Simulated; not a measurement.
**Response to strain in SnTe**

Take SnTe in the rock salt structure (space group Fm-3m, No. 225; a = 6.370 Å) as the base. Axes: x, y, z lie along the cube axes.

Strains are applied to the cell and any free atomic positions relax; under biaxial strain the out-of-plane vector relaxes too; under stress the whole cell relaxes.

All numbers come from Kohn–Sham DFT with the r2SCAN functional, run with PAW and 500 eV plane waves, no SOC.

Notes on the quantities. energy relative to the base: free energy F.

| change | energy relative to the base | band gap | space group | shortest interatomic distance |
|---|---|---|---|---|
| base | 0 meV/atom | 0.13 eV | Fm-3m (No. 225) | 3.185 Å |
| biaxial strain −4.18 %, plane normal [001], relaxed out of plane | +53 meV/atom | zero | I4/mmm (No. 139) | 3.052 Å |
| biaxial strain −0.90 %, plane normal [001], relaxed out of plane | +2.2 meV/atom | 0.07 eV | I4/mmm (No. 139) | 3.156 Å |
| isotropic strain +5.32 % | +95 meV/atom | 0.53 eV | Fm-3m (No. 225) | 3.355 Å |
| uniaxial strain ε_zz = +2.01 % | +4.7 meV/atom | 0.16 eV | I4/mmm (No. 139) | 3.185 Å |
| uniaxial strain ε_zz = +2.79 % | +8.8 meV/atom | 0.15 eV | I4/mmm (No. 139) | 3.185 Å |
| uniaxial stress, 3 GPa tension along x | +9.1 meV/atom | 0.14 eV | I4/mmm (No. 139) | 3.183 Å |
| tensor shear ε_yz = +1.80 % | +2.4 meV/atom | zero | Immm (No. 71) | 3.185 Å |
| uniaxial stress, 5 GPa tension along x | +33 meV/atom | 0.09 eV | I4/mmm (No. 139) | 3.179 Å |
| uniaxial stress, 3 GPa compression along z | +6.1 meV/atom | zero | I4/mmm (No. 139) | 3.119 Å |

A case with no gap was solved on a k-mesh chosen for an insulator, which is coarse for it. With Te present, leaving out spin-orbit coupling can change the band edges. Beyond what the load breaks, stability against distortions was not tested. The final runs are not spin-polarised. Gaps under 0.05 eV, about the width of the smearing, are given as zero. The zero or small gap of SnTe can change with the level of theory.
